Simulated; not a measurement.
We consider rock-salt ZnO (high-pressure phase), described by r²SCAN+rVV10 (plane waves, PAW).

Settings: plane-wave cutoff 560 eV, 14×14×14 k mesh, Fermi–Dirac smearing 0.01 eV, scalar-relativistic PAW data made under PBE.

Computed points:

```json
[
 {"V (Å³/atom)": "9.048", "E − E_lowest (meV/atom)": "23.99", "P (GPa)": "14.07"},
 {"V (Å³/atom)": "9.240", "E − E_lowest (meV/atom)": "10.26", "P (GPa)": "8.86"},
 {"V (Å³/atom)": "9.433", "E − E_lowest (meV/atom)": "2.47", "P (GPa)": "4.19"},
 {"V (Å³/atom)": "9.625", "E − E_lowest (meV/atom)": "0.00", "P (GPa)": "0.00"},
 {"V (Å³/atom)": "9.818", "E − E_lowest (meV/atom)": "2.29", "P (GPa)": "-3.76"},
 {"V (Å³/atom)": "10.010", "E − E_lowest (meV/atom)": "8.87", "P (GPa)": "-7.13"},
 {"V (Å³/atom)": "10.203", "E − E_lowest (meV/atom)": "19.29", "P (GPa)": "-10.16"}
]
```

Q: Estimate the bulk modulus from the pressures at 9.433 and 9.818 Å³/atom, and compare it with a fit to all energies.

A: B = −V dP/dV. Between V = 9.433 and 9.818 Å³/atom, dP/dV = (-3.76 − (4.19))/(9.818 − 9.433) = -20.6 GPa per Å³/atom; at the midpoint 9.625 Å³/atom this gives B ≈ 199 GPa. The third-order Birch–Murnaghan fit gives V0 = 9.625 Å³/atom, B0 = 198 GPa, B′ = 4.4, which lies within 1 % of that estimate.

Note: the relaxation could not lower the start's symmetry, so the cell can be a saddle point above a distorted one.

Computed values are for the static lattice.
